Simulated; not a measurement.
Start of a relaxation of zinc-blende GaAs (0 0 1) on cubic CsPbBr3 (0 0 1) (film strained to the substrate, started from cuts of the bulks and a machine-learned relaxation; slabs Cs3Br7Pb2 and As8Ga8, which can lie off the formulas), prepared with a machine-learned potential:

```
CELL_PARAMETERS angstrom
      6.00000     0.00000    -0.02057
      0.00000     6.00000     0.04707
      1.90720     0.21264    27.10557
ATOMIC_POSITIONS crystal
  Cs 0.99214 0.06537 0.06770
  Br 0.50490 0.41633 0.03448
  Cs 0.90467 0.99605 0.28449
  Pb 0.45458 0.50979 0.15497
  Br 0.95721 0.54853 0.14581
  Br 0.45460 0.00939 0.14993
  Br 0.41643 0.49665 0.26585
  Cs 0.89655 0.94234 0.48240
  Pb 0.39222 0.47792 0.38645
  Br 0.89276 0.51034 0.37745
  Br 0.36175 0.98067 0.37707
  Br 0.41614 0.41669 0.49275
  As 0.34648 0.41747 0.69817
  As 0.83576 0.93118 0.69386
  As 0.95103 0.55885 0.60506
  As 0.24065 0.84840 0.60510
  As 0.28383 0.40852 0.89480
  As 0.77474 0.91685 0.89614
  As 0.81511 0.41958 0.79674
  As 0.30937 0.91397 0.79593
  Ga 0.58004 0.17007 0.74828
  Ga 0.07375 0.67135 0.74603
  Ga 0.09396 0.20560 0.64675
  Ga 0.57832 0.68989 0.64710
  Ga 0.55476 0.20824 0.94270
  Ga 0.96825 0.60896 0.93846
  Ga 0.05002 0.15963 0.84483
  Ga 0.54537 0.66803 0.84452
```

Level of theory: PBE (plane waves to 420 eV, PAW). Scalar-relativistic, without spin–orbit coupling; the runs are not spin-polarised. Its k-point mesh 4×4×1, Fermi–Dirac width 0.05 eV.

Held fixed: cell quantities a, b, gamma; free forces relaxed under 0.04 eV/Å.

Question: What does it relax into, and how much energy is released?

Answer: The energy falls by 1.754 eV, and the end has space group P1.

```
CELL_PARAMETERS angstrom
      5.99888     0.00001    -0.11771
     -0.00107     6.00001    -0.04538
      1.47016    -0.21038    27.74609
ATOMIC_POSITIONS crystal
  Cs 0.02132 0.90093 0.06329
  Br 0.50911 0.29527 0.03210
  Cs 0.95048 0.86797 0.28557
  Pb 0.50405 0.38019 0.15683
  Br 0.00554 0.39830 0.14311
  Br 0.50945 0.87688 0.14475
  Br 0.49163 0.38211 0.25818
  Cs 0.87603 0.93018 0.49124
  Pb 0.44474 0.38195 0.38308
  Br 0.94708 0.37374 0.36904
  Br 0.44512 0.88173 0.36887
  Br 0.43860 0.38443 0.48312
  As 0.30844 0.49102 0.70175
  As 0.78079 0.01881 0.70169
  As 0.90836 0.59374 0.60382
  As 0.21322 0.89837 0.60282
  As 0.26620 0.51331 0.90143
  As 0.75812 0.02188 0.90165
  As 0.78461 0.51774 0.80390
  As 0.27573 0.00749 0.79780
  Ga 0.54231 0.26387 0.75374
  Ga 0.03343 0.75400 0.74599
  Ga 0.05670 0.24712 0.64971
  Ga 0.55276 0.75025 0.64973
  Ga 0.59330 0.35942 0.94384
  Ga 0.89172 0.65265 0.92742
  Ga 0.02985 0.25031 0.84969
  Ga 0.50670 0.77302 0.84968
```
